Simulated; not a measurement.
Start from Ca in the fcc (Cu type) structure (space group Fm-3m, No. 225; a = 5.455 Å).

It is then changed as follows: full substitution Ca → Cs, then cell and atoms are relaxed.

Levels (PAW): PBEsol (420 eV, without spin-orbit coupling); r2SCAN (500 eV, spin-orbit coupling left out).

The geometry is relaxed with PBEsol.

- PBEsol pressure: 0.0 GPa

### Question
What does r2SCAN give at this geometry for the pressure?

### Answer
The pressure goes from zero to 0.3 GPa.

Single points use the geometry relaxed with PBEsol. Their cutoffs differ, which shifts pressures a little. Whether these cells are dynamically stable was not tested. All final runs are without spin polarisation. This is not the structure that Cs has at room temperature and ambient pressure.
